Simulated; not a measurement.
Starting structure for NH3 on the 1x1 (100) surface of rock-salt TiC (cut with top plane C + Ti), one in a 2x2 cell, started at the site 'bridge C-Ti (span 2.2 Å)'.

Host crystal: rock-salt TiC, a metal or without a clear band gap (PBE).

```yaml
crystal:
  lattice:
    - [6.12783, 0.00000, 0.00000]
    - [0.00000, 6.12783, 0.00000]
    - [0.00000, 0.00000, 25.50000]
  atoms:
    - { symbol: C, position: [0.00000, 0.00000, 0.37102] }
    - { symbol: C, position: [0.00000, 0.50000, 0.37102] }
    - { symbol: C, position: [0.50000, 0.00000, 0.37102] }
    - { symbol: C, position: [0.50000, 0.50000, 0.37102] }
    - { symbol: Ti, position: [0.25000, 0.25000, 0.37574] }
    - { symbol: Ti, position: [0.25000, 0.75000, 0.37574] }
    - { symbol: Ti, position: [0.75000, 0.25000, 0.37574] }
    - { symbol: Ti, position: [0.75000, 0.75000, 0.37574] }
    - { symbol: C, position: [0.25000, 0.25000, 0.45751] }
    - { symbol: C, position: [0.25000, 0.75000, 0.45751] }
    - { symbol: C, position: [0.75000, 0.25000, 0.45751] }
    - { symbol: C, position: [0.75000, 0.75000, 0.45751] }
    - { symbol: Ti, position: [0.00000, 0.00000, 0.45820] }
    - { symbol: Ti, position: [0.00000, 0.50000, 0.45820] }
    - { symbol: Ti, position: [0.50000, 0.00000, 0.45820] }
    - { symbol: Ti, position: [0.50000, 0.50000, 0.45820] }
    - { symbol: C, position: [0.00000, 0.00000, 0.54249] }
    - { symbol: C, position: [0.00000, 0.50000, 0.54249] }
    - { symbol: C, position: [0.50000, 0.00000, 0.54249] }
    - { symbol: C, position: [0.50000, 0.50000, 0.54249] }
    - { symbol: Ti, position: [0.25000, 0.25000, 0.54180] }
    - { symbol: Ti, position: [0.25000, 0.75000, 0.54180] }
    - { symbol: Ti, position: [0.75000, 0.25000, 0.54180] }
    - { symbol: Ti, position: [0.75000, 0.75000, 0.54180] }
    - { symbol: C, position: [0.25000, 0.25000, 0.62898] }
    - { symbol: C, position: [0.25000, 0.75000, 0.62898] }
    - { symbol: C, position: [0.75000, 0.25000, 0.62898] }
    - { symbol: C, position: [0.75000, 0.75000, 0.62898] }
    - { symbol: Ti, position: [0.00000, 0.00000, 0.62426] }
    - { symbol: Ti, position: [0.00000, 0.50000, 0.62426] }
    - { symbol: Ti, position: [0.50000, 0.00000, 0.62426] }
    - { symbol: Ti, position: [0.50000, 0.50000, 0.62426] }
    - { symbol: N, position: [0.12500, 0.12500, 0.72859] }
    - { symbol: H, position: [0.27840, 0.12500, 0.74349] }
    - { symbol: H, position: [0.04830, 0.25785, 0.74349] }
    - { symbol: H, position: [0.04830, 0.99215, 0.74349] }
```

Method: PBE (plane waves to 420 eV, PAW).

Model: 36-atom slab, 6.6 Å thick at the start under the adsorbate (thin: gaps and levels are the slab's own), 5x5x1 mesh, Fermi-Dirac 0.1 eV, dipole correction, 16 atoms held, the rest relaxed; no symmetry held; no spin, no spin-orbit, no U, no dispersion correction. Held atoms (counted from 1): 1, 2, 3, 4, 5, 6, 7, 8, 9, 10, 11, 12, 13, 14, 15, 16.

Problem. Which atoms move most when this structure relaxes, how far, and what energy is gained?

Solution. the energy falls by 0.68 eV. At the end it is bonded to Ti. In PBE it is, or lies within 0.03 eV of, the lowest of the starts that converged. Moves over a fifth of the largest (Å, atoms counted from 1):

| atom | Δx | Δy | Δz |
|---|---|---|---|
| H35 | -1.04 | -0.86 | -0.34 |
| N33 | -0.80 | -0.73 | -0.24 |
| H36 | -0.58 | -0.83 | -0.23 |
| H34 | -0.84 | -0.44 | -0.24 |

Path of the relaxation:

```json
[
 {"step": "1", "E − E_final (eV)": "0.683", "largest force component (eV/Å)": "0.664"},
 {"step": "3", "E − E_final (eV)": "0.347", "largest force component (eV/Å)": "0.963"},
 {"step": "4", "E − E_final (eV)": "0.227", "largest force component (eV/Å)": "0.526"},
 {"step": "6", "E − E_final (eV)": "0.078", "largest force component (eV/Å)": "0.194"},
 {"step": "7", "E − E_final (eV)": "0.039", "largest force component (eV/Å)": "0.284"},
 {"step": "9", "E − E_final (eV)": "0.010", "largest force component (eV/Å)": "0.317"},
 {"step": "10", "E − E_final (eV)": "0.000", "largest force component (eV/Å)": "0.009"},
 {"step": "12", "E − E_final (eV)": "0.000", "largest force component (eV/Å)": "0.028"}
]
```
